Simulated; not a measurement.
Electronic density of states of amorphous Si₂₀O₃₂C₆H₁₆, density 1.80 g/cm³, on a 2×2×2 Γ-centred mesh with a Gaussian width of 0.1 eV; energies count from the Fermi level, whose place inside the gap is arbitrary. Cell and mesh are small, so fine structure isn't converged. Level of theory: PBE, scalar-relativistic without spin-orbit coupling (plane waves to 420 eV, PAW). Sampling: a 2×2×2 Γ-centred mesh; Fermi-Dirac width 0.02 eV; no spin polarisation. At PBE the levels at both edges of the gap are localised (band-tail or defect states), and the nearest spread-out levels lie 3.1 eV apart at the zone centre.

Preparation: random packing, a CHGNet melt and quench, and a DFT relaxation. O atoms were pushed apart under 1.9 Å during the dynamics, to hinder bonds among them. The hot cell started wider than the set density and was brought back towards it in steps. It is the lowest in DFT energy of 2 quenches. It is a model cell: composition and starting density were chosen by hand, and all elements were melted together. No dispersion term was used. Its density started from a set value of 1.80 and ended at 1.80 g/cm³. The quench (nominally 420 K/ps over its main leg) was far faster than any real one, so the model tends to hold more defects than a real film. Values belong to this one cell and scatter from quench to quench. The volume was held where the preparation left it and the shape relaxed, at a PBE pressure of 0.5 GPa. Stress components on the final sampling reach 0.5 GPa.

```tsv
E - EF (eV)	states/(eV atom)
-12.00	0.07
-11.90	0.15
-11.80	0.17
-11.70	0.12
-11.60	0.04
-11.50	0.09
-11.40	0.16
-11.30	0.17
-11.20	0.19
-11.10	0.17
-11.00	0.15
-10.90	0.17
-10.80	0.19
-10.70	0.17
-10.60	0.17
-10.50	0.18
-10.40	0.19
-10.30	0.17
-10.20	0.15
-10.10	0.22
-10.00	0.22
-9.90	0.24
-9.80	0.26
-9.70	0.16
-9.60	0.09
-9.50	0.16
-9.40	0.19
-9.30	0.15
-9.20	0.19
-9.10	0.24
-9.00	0.30
-8.90	0.34
-8.80	0.27
-8.70	0.23
-8.60	0.24
-8.50	0.27
-8.40	0.32
-8.30	0.29
-8.20	0.23
-8.10	0.32
-8.00	0.45
-7.90	0.44
-7.80	0.40
-7.70	0.41
-7.60	0.36
-7.50	0.31
-7.40	0.29
-7.30	0.39
-7.20	0.43
-7.10	0.34
-7.00	0.33
-6.90	0.35
-6.80	0.31
-6.70	0.27
-6.60	0.36
-6.50	0.35
-6.40	0.31
-6.30	0.30
-6.20	0.30
-6.10	0.29
-6.00	0.36
-5.90	0.57
-5.80	0.63
-5.70	0.59
-5.60	0.49
-5.50	0.46
-5.40	0.61
-5.30	0.65
-5.20	0.64
-5.10	0.61
-5.00	0.63
-4.90	0.69
-4.80	0.76
-4.70	0.76
-4.60	0.75
-4.50	0.78
-4.40	0.68
-4.30	0.69
-4.20	0.68
-4.10	0.62
-4.00	0.53
-3.90	0.45
-3.80	0.44
-3.70	0.36
-3.60	0.27
-3.50	0.19
-3.40	0.16
-3.30	0.12
-3.20	0.04
-3.10	0.13
-3.00	0.24
-2.90	0.13
-2.80	0.02
-2.70	0.05
-2.60	0.22
-2.50	0.33
-2.40	0.19
-2.30	0.03
-2.20	0.00
-2.10	0.00
-2.00	0.01
-1.90	0.10
-1.80	0.12
-1.70	0.03
-1.60	0.00
-1.50	0.00
-1.40	0.00
-1.30	0.00
-1.20	0.00
-1.10	0.00
-1.00	0.00
-0.90	0.00
-0.80	0.00
-0.70	0.00
-0.60	0.01
-0.50	0.09
-0.40	0.13
-0.30	0.04
-0.20	0.00
-0.10	0.00
0.00	0.00
0.10	0.00
0.20	0.00
0.30	0.04
0.40	0.13
0.50	0.09
0.60	0.01
0.70	0.00
0.80	0.00
0.90	0.00
1.00	0.00
1.10	0.05
1.20	0.14
1.30	0.07
1.40	0.01
1.50	0.00
1.60	0.00
1.70	0.01
1.80	0.07
1.90	0.15
2.00	0.15
2.10	0.13
2.20	0.07
2.30	0.12
2.40	0.12
2.50	0.12
2.60	0.19
2.70	0.16
2.80	0.08
2.90	0.09
3.00	0.19
3.10	0.23
3.20	0.24
3.30	0.22
3.40	0.23
3.50	0.27
3.60	0.26
3.70	0.23
3.80	0.25
3.90	0.28
4.00	0.26
4.10	0.30
4.20	0.32
4.30	0.30
4.40	0.29
4.50	0.29
```

The gap between localised states on this mesh is 0.84 eV; the broadening fills part of it in the curve.
